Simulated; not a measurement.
# CsSnI3: stress against strain

CsSnI3 (cubic perovskite, Pm-3m, 49.329 Å³/atom at zero strain) under an equal strain ε in the (001) plane with the normal axis free, as in a coherent film. PBE in a plane-wave DFT program (PAW, default set), 420 eV, 6×6×6 Γ-centred mesh, Fermi-Dirac smearing 0.05 eV; ions are relaxed within the symmetry of each cell. Stress is positive for a compressed cell. The row at zero strain is the cubic reference cell, whose normal axis was not relaxed again; it is still slightly compressed (0.11 GPa), so strain is not counted from the stress-free size.

Here s stands for strain and y for stress xx.

| strain (%) | stress xx (GPa) |
|---|---|
| -1.20 | 0.62 |
| -0.60 | 0.35 |
| 0.00 | 0.11 |
| 0.60 | -0.14 |
| 1.20 | -0.36 |
| 3.00 | ? |

Fit y of the 5 rows that show it with a straight line. Means: s 0, y 0.116. About the means, the sum of products is -1.4700 and the sum of squares of s is 3.6000; the slope is their ratio. Least squares gives y = 0.116 - 0.4083·s. Residuals (row less fit): 0.014, -0.011, -0.006, -0.011, 0.014; standard error 0.015 (degrees of freedom: 3). The slope gives the biaxial elastic modulus of this plane = 41 ± 0.8 GPa.

Task: Estimate the missing y (s = 3.00); what did the run itself give?

Result: y = 0.116 - 0.4083 × 3.0 = -1.109 GPa. The calculation gives -0.92 GPa, 0.189 GPa above the prediction (12.3 % of the range of y in the table, this row included). The row lies outside the fitted rows, so this is an extrapolation. From the scatter of the fitted rows alone, a prediction at this place has a standard error of 0.029 GPa, so the miss is 6.5 times that.

One order more, fitted to all 11 runs of the series, follows each within 0.01, so the miss is the next term of a smooth law. The primitive cell can neither tilt nor turn polar against its symmetry, as such crystals can under strain. CsSnI3 is here the ideal cubic form; the compound distorts at low or room temperature. Rows are the converged runs of the series near zero and its far end; series whose fitted rows scatter by over a few per cent of the range, as at a crossing or softening among them, aren't shown in this form. Most that stay on the fit to the last digits aren't either.
